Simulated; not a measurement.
Given:

```
HgSe
1.0
    0.00000     2.98652     2.98652
    2.98652     0.00000     2.98652
    2.98652     2.98652     0.00000
Hg Se
1 1
Direct
  0.00000   0.00000   0.00000
  0.75000   0.75000   0.75000
```

Computed with PBEsol, rigid bands (plane waves, PAW, scalar-relativistic). Condition of this run: hydrostatic pressure 5 GPa (the target of the relaxation), with the zincblende structure held, though real HgSe turns to the cinnabar structure below this pressure. Geometry: cell and atoms relaxed with PBEsol, then loaded as said.

Q: Is this a good metal at this level?

A: No. No gap is resolved, and few carriers conduct, as in a semimetal or a zero-gap semiconductor. N(E_F) = 0.0142 states/eV a cell at 300 K and the Drude plasma energy along the best axis is 0.23 eV, against 9 to 13 eV for Cu, Ag and Al at such levels.

Spin-orbit coupling is left out; it can open or close a small gap.
